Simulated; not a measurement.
# NiO under a change: tensor shear ε_xz = −3.25 %

The parent structure is NiO in the rock salt structure (space group Fm-3m, No. 225; a = 4.2146 Å; ferromagnetic; relaxed with 0.1 eV smearing). Axes: x, y, z lie along the cube axes.

It is then changed as follows: a pure shear with ε_xz = ε_zx = -0.0325, atoms relaxed at fixed cell.

All numbers come from PBE (PAW; 420 eV plane waves; spin-orbit coupling left out), earlier PAW set. k-mesh 24×24×24 (Γ-centred); smearing 0.1 eV (Fermi–Dirac).

* **Volume per atom**: 9.35 Å³ (base 9.36 Å³)
* **Space group**: Immm (No. 71) (base Fm-3m (No. 225))
* **Shortest interatomic distance**: 2.107 Å (base 2.107 Å)
* **Energy relative to the base (free energy F)**: +7.1 meV/atom
* **Pressure (mean of the normal stresses, compression positive)**: -0.1 GPa (base 0.0 GPa)
* **Band gap**: zero (base zero)
* **Magnetic state**: ferromagnetic (base ferromagnetic)
* **Largest site moment**: 1.41 μB (base 1.42 μB)
* **Stress (xx, yy, zz, yz, xz, xy; compression positive)**: (0.1, -0.3, 0.1, 0.0, 3.8, 0.0) GPa

The cells carry an imposed strain or load. Stability against distortions was not tested. No Hubbard U is applied and the magnetic state is the run's own (NiO ferromagnetic); other magnetic orders, which need larger cells, were not tried and can change the gap. In its common phase, real NiO is an antiferromagnetic insulator at low temperature.
